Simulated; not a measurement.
Starting structure for S on the 1x1 (110) surface of bcc Ta, one in a 2x2 cell, started at the site 'hollow Ta-Ta-Ta'.

```yaml
crystal:
  lattice:
    - [5.74873, 0.00000, 0.00000]
    - [-1.91624, 5.41995, 0.00000]
    - [0.00000, 0.00000, 26.50000]
  atoms:
    - { symbol: Ta, position: [0.25000, 0.25000, 0.37115] }
    - { symbol: Ta, position: [0.25000, 0.75000, 0.37115] }
    - { symbol: Ta, position: [0.75000, 0.25000, 0.37115] }
    - { symbol: Ta, position: [0.75000, 0.75000, 0.37115] }
    - { symbol: Ta, position: [0.00000, 0.00000, 0.45545] }
    - { symbol: Ta, position: [0.00000, 0.50000, 0.45545] }
    - { symbol: Ta, position: [0.50000, 0.00000, 0.45545] }
    - { symbol: Ta, position: [0.50000, 0.50000, 0.45545] }
    - { symbol: Ta, position: [0.25000, 0.25000, 0.54455] }
    - { symbol: Ta, position: [0.25000, 0.75000, 0.54455] }
    - { symbol: Ta, position: [0.75000, 0.25000, 0.54455] }
    - { symbol: Ta, position: [0.75000, 0.75000, 0.54455] }
    - { symbol: Ta, position: [0.00000, 0.00000, 0.62885] }
    - { symbol: Ta, position: [0.00000, 0.50000, 0.62885] }
    - { symbol: Ta, position: [0.50000, 0.00000, 0.62885] }
    - { symbol: Ta, position: [0.50000, 0.50000, 0.62885] }
    - { symbol: S, position: [0.18750, 0.31250, 0.71186] }
```

All values below come from PBE (plane waves to 420 eV, PAW).

Slab: 17 atoms, 6.8 Å thick at the start under the adsorbate (thin: gaps and levels are the slab's own); k 5x5x1, smearing 0.1 eV, dipole-corrected; 8 atoms held, the rest relaxed; symmetry of the start imposed; no spin, no spin-orbit, no U, no dispersion correction. Held atoms (counted from 1): 1, 2, 3, 4, 5, 6, 7, 8.

Q: Which atoms move most when this structure relaxes, how far, and what energy is gained?

A: the energy falls by 1.16 eV. At the end it is bonded to 4 Ta. In PBE it is, or lies within 0.03 eV of, the lowest of the starts that converged. Moves over a fifth of the largest (Å, atoms counted from 1):

```json
[
 {"atom": "S17", "Δx": "0.47", "Δy": "-0.33", "Δz": "-0.49"}
]
```

Path of the relaxation:

| step | E − E_final (eV) | largest force component (eV/Å) |
|---|---|---|
| 1 | 1.160 | 3.399 |
| 2 | 0.362 | 1.985 |
| 3 | 0.103 | 0.255 |
| 4 | 0.066 | 0.295 |
| 5 | 0.032 | 0.246 |
| 6 | 0.002 | 0.139 |
| 7 | 0.000 | 0.023 |
| 8 | 0.000 | 0.022 |
